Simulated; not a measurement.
```
CELL_PARAMETERS angstrom
      2.70017     0.00000     0.00000
     -1.35008     2.33841     0.00000
      0.00000     0.00000    17.78071
ATOMIC_POSITIONS crystal
  V  0.00000 0.00000 0.00071
  V  0.33333 0.66667 0.12665
  V  0.66667 0.33333 0.25134
  V  0.00000 0.00000 0.37550
  V  0.33333 0.66667 0.49950
  V  0.66667 0.33333 0.62366
  V  0.00000 0.00000 0.74835
  V  0.33333 0.66667 0.87429
```

The numbers are results of PBE (plane waves to 420 eV, PAW), not measurements. No spin–orbit coupling; the runs are not spin-polarised. Its k-point mesh 27×27×6, Fermi–Dirac width 0.1 eV.

### Question
This stack holds a planar fault. Which, and at what energy?

### Answer
1 × intrinsic fault in 3C of V (in a parent form that need not be the stable one), layers hcccccch; about 200 mJ/m² each.
